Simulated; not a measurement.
# AlRu: response to strain

Start from AlRu in the CsCl type structure (space group Pm-3m, No. 221; a = 2.983 Å; relaxed with 0.1 eV smearing). Axes: x, y, z lie along the cube axes.

Strains are applied to the cell and any free atomic positions relax.

Method: r2SCAN (PAW, no spin-orbit coupling).

Candidates:
(a) uniaxial strain ε_zz = −1.50 %
(b) uniaxial strain ε_zz = −1.00 %
(c) uniaxial strain ε_zz = −2.00 %
(d) uniaxial strain ε_zz = −2.50 %
(e) uniaxial strain ε_zz = −3.00 %

Notes on the quantities. energy relative to the base: free energy F.

### Question
Order them by energy relative to the base, highest first.

### Answer
(e) uniaxial strain ε_zz = −3.00 % (+14 meV/atom), (d) uniaxial strain ε_zz = −2.50 % (+9.5 meV/atom), (c) uniaxial strain ε_zz = −2.00 % (+6.0 meV/atom), (a) uniaxial strain ε_zz = −1.50 % (+3.4 meV/atom), (b) uniaxial strain ε_zz = −1.00 % (+1.5 meV/atom)

No phonon test of stability was made. The final runs are not spin-polarised.
